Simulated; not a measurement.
Start from HfB2 (space group P6/mmm, No. 191; a = 3.146 Å, c = 3.486 Å; relaxed with 0.1 eV smearing). Axes: x lies along a and z along c of the hexagonal cell.

The values are results of PBE/PAW, without spin-orbit coupling, not measurements.

The change: tensor shear ε_xz = +1.43 % (engineering shear γ = 0.0286); the atoms relax in the strained cell.

**Question.** Predict the stress tensor and what it implies for the stiffness.

**Answer.** Stress of the strained cell less that of the base (GPa, compression positive):
```
    0.3     0.0    -7.4
    0.0     0.1     0.0
   -7.4     0.0     0.4
```

Then −Δσ/γ with γ = 2ε = 0.0286 gives secant stiffness values (nonlinear terms included at this strain): C55 ≈ 259 GPa.

As a check, the harmonic strain energy −½ V₀ Δσ:ε is 6.6 meV/atom; the computed energy rise is 6.6 meV/atom.

Stability against distortions was not tested. All final runs are without spin polarisation.
